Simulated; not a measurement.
Consider SnO in the litharge type structure (space group P4/nmm, No. 129; a = 3.836 Å, c = 4.757 Å; layered, stacked along the Cartesian z axis). Axes: x, y, z lie along a, b, c of the conventional cell.

Computed with PBE-D3(BJ) (PAW; 420 eV plane waves; no spin-orbit coupling), earlier PAW set.

Before the change:

- Pressure = 0.0 GPa

It is then changed as follows: the cell is stretched by 4.26 % along y with no lateral relaxation; the atoms relax in the strained cell.

**Question.** Predict the new largest internal atomic displacement, pressure and energy relative to the base.

**Answer.** The largest internal atomic displacement comes out as 0.037 Å; the pressure (mean of the normal stresses, compression positive) goes from zero to -2.4 GPa; the energy grows by 8.8 meV/atom.

Whether these cells are dynamically stable was not tested. All final runs are without spin polarisation.
